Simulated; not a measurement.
O on the 1x1 (11-20) surface of corundum (cut with top plane 3 O), one in a 1x1 cell, energies for each (36.4 Å²). Energies are against ½ O2(g), without zero-point or thermal terms; each row is named by its start (#2, #3: further inequivalent places of a kind). No converged result for: 1 more start.

Host crystal: corundum, with a band gap (PBE, scalar-relativistic without spin-orbit coupling).

The numbers are results of PBE (plane waves to 420 eV, PAW), not measurements.

Slab: 31 atoms, 6.6 Å thick at the start under the adsorbate (thin: gaps and levels are the slab's own); k 4x3x1, smearing 0.01 eV, dipole-corrected; 13 atoms held, the rest relaxed; each run with such symmetry as its start has; spin-polarised, no spin-orbit, no U, no dispersion correction.

A negative adsorption energy means that the adsorbate is more stable on the surface than in its reference. Starts that drift may end in the same place. Heights count from the host atoms within 0.3 Å of the top one. Moments of ungapped slabs depend on the mesh.

| starting site | E_ads (eV) | height (Å) | nearest host atom (Å) | bonded to | change of the vacuum step (eV) | lateral drift (Å) | moment (μB) |
|---|---|---|---|---|---|---|---|
| top O #2 (the adsorbate paired with a surface O atom) | 0.87 | 0.55 | O 1.53 | 2 Al + O | 0.41 | 0.8 | 0.0 |
| top Al | 1.20 | 0.64 | Al 1.84 | 2 Al | 0.37 | 1.4 | 2.0 |
| over Al at depth 1.0 Å | 1.21 | 0.88 | Al 1.86 | Al | 0.25 | 1.5 | 2.0 |
| over O at depth 1.5 Å | 1.20 | 0.64 | Al 1.84 | 2 Al | 0.37 | 0.9 | 2.0 |
